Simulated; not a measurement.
Worked example: dielectric-response calculation of the (001) slab of CsPbCl3 (cut from a parent of space group no. 221; 10 atoms in the cell).

Computed with PBEsol, PAW files made with PBE (plane waves).

```
CsPbCl3
1.0
    5.67984     0.00000     0.00000
    0.00000     5.67984     0.00000
    0.00000     0.00000    20.51970
Cs Pb Cl
2 2 6
Direct
  0.99662   0.00092   0.43056
  0.99763   0.00049   0.70767
  0.49984   0.50282   0.29304
  0.49895   0.49950   0.56893
  0.00095   0.50071   0.29238
  0.50550   0.00071   0.29124
  0.49391   0.49900   0.43018
  0.99925   0.49577   0.57069
  0.50642   0.00518   0.56957
  0.50092   0.49489   0.70735
```

Reference input (self-consistent single point, DFT, PBEsol, plane waves, PAW files made with PBE): basis.ecutwfc = 420 eV; kpoints.mp_grid.grid = 3 3 1; hamiltonian.xc = pbesol; hamiltonian.pseudopotentials = {kind: paw} (the program's default PAW files); scf.occupations.method = cold; scf.occupations.width = 0.1 eV. This run's input differs from it in these lines:

Input:
```diff
@@ -19,3 +19,3 @@
 kpoints:
-  mp_grid: { grid: [3, 3, 1] }
+  mp_grid: { grid: [5, 5, 1] }
 hamiltonian:
@@ -24,7 +24,4 @@
 scf:
-  occupations: { method: cold, width: 0.1 eV }
-output:
-  forces: true
-  eigenvalues: true
-  stress: true
+  occupations: { method: fixed }
+dielectric: {}
```

Output, abridged:

```
SCF iter   1: F=—  HF=-41067.384887 eV  |F-HF|=—  |Δ(HF+E_count)|=         —  Δρ=1.90e-2  dr2=6.35e0  ethr=3.10e-3  ⟨swp⟩=5.1  Hψ=2713  notcnv=0  defer=88
all-band conjugate gradients solve this SCF's bands
preconditioner: auto → Resta (q_TF=auto, 1.949 Å⁻¹)
SCF iter   2: F=—  HF=-41065.281533 eV  |F-HF|=—  |Δ(HF+E_count)|=    2.10e0  Δρ=7.06e-3  dr2=4.99e-1  ethr=3.10e-3  ⟨swp⟩=3.0  Hψ=1355  notcnv=0  defer=82
   [... lines left out ...]
SCF iter   9: F=—  HF=-41065.188500 eV  |F-HF|=—  |Δ(HF+E_count)|=   1.13e-7  Δρ=1.13e-6  dr2=1.14e-8  ethr=2.11e-10  ⟨swp⟩=2.1  Hψ=1110  notcnv=0  defer=94
SCF iter  10: F=—  HF=-41065.188500 eV  |F-HF|=—  |Δ(HF+E_count)|=   7.81e-9  Δρ=3.85e-7  dr2=1.48e-9  ethr=1.29e-11  ⟨swp⟩=2.0  Hψ=1147  notcnv=0  defer=94
SCF iter  11: F=—  HF=-41065.188500 eV  |F-HF|=—  |Δ(HF+E_count)|=  6.84e-10  Δρ=1.08e-7  dr2=1.01e-10  ethr=1.00e-12  ⟨swp⟩=19.0  Hψ=5112  notcnv=0
SCF iter  12: F=-41065.188500 eV  HF=-41065.188500 eV  |F-HF|=0.00e0  |Δ(HF+E_count)|=  7.28e-11  Δρ=2.53e-8  dr2=6.65e-12  ethr=1.00e-12  ⟨swp⟩=4.0  Hψ=2062  notcnv=0
SCF 1 converged in 12 iterations: F = -41065.188500 eV  dr2 = 6.65e-12
DFPT response loops at Γ: preconditioner auto → none (the input reference at scf.mixing.eps_inf says where Resta's filter doesn't serve); β = 0.50 …
── the response to a field inside a basis, on 10×10×2 k-points: an SCF that follows is theirs, and a resumed run solves both again ──
── the response to a field inside a basis, on 8×8×2 k-points: an SCF that follows is theirs, and a resumed run solves both again ──
Crystal: 10 atoms, lattice volume = 661.977 Å³
Bands: 45, of which v1, the nominal top of the filled ones, is band 44 counted from 1 (43 counted from 0)
k-points: 64 of 128 (time reversal used)
Initial density: handed on by an earlier stage of this run
   [... lines left out ...]
Crystal: 10 atoms, lattice volume = 661.977 Å³
WARN: field response: inside a basis, on 6×6×1 points, memory doesn't hold the 10×10×2 that were asked …
Free energy (F): -41065.188500 eV
Fermi energy:    -0.816240 eV
   [... lines left out ...]
        -0.00195   -0.00072   -0.35678
    site 9:
        -1.00556   -0.00058   -0.00298
         0.00191   -0.98424    0.00127
        -0.00412    0.01252   -1.28285
  Z* charge neutrality: 1.845e-1 e pre-enforcement
  solved inside a basis spanned on kpoints, on 6×6×1 k-points, which do not settle them: ε∞ is read to err by 7.3e-2, Z* by 2.4e-1 e (field_mesh …
```

The ground state converged in 12 iterations; with the two further SCFs for the field response, the run took 22 in all.

Summary of the result:
| Item | Value |
|---|---|
| Free energy E − TS (on the zero of these files) | -41065.1885 eV |
| Top of the valence band (on the code's own zero) | -0.82 eV |
| Gap on the k-point mesh (which misses the zone corner M, onto which the cubic crystal's band edges at R fold, so the slab's true gap at this level is smaller) | 2.88 eV |
| ε∞ on the field response's 6×6×1 k-points, with an estimated error of 0.07 (xx, yy, zz) of the cell with its vacuum | 2.63, 2.63, 1.67 |
| Born charges on the same 6×6×1 k-points, with an estimated error of 0.24 e (mean of the diagonal, e; depolarisation across the vacuum makes the zz parts small, so these means aren't the bulk crystal's charges) | Cs 1.06, Cs 1.13, Pb 3.31, Pb 3.12, Cl -1.68, Cl -1.68, Cl -0.98, Cl -1.59, Cl -1.59, Cl -1.09 |

The starting cell comes from a database of computed structures (which also holds hypothetical and non-ambient phases and stackings), without a prior relaxation at this level. The slab is cut from that crystal, and its faces are unrelaxed. Its atoms were displaced at random. Spin-orbit coupling is off. Spin polarisation is off, though cut faces can carry moments; a gap of a slab can lie between surface states. The two faces of this cut differ, and no dipole correction was used.

Cost on one core of a shared machine: roughly 10 min.
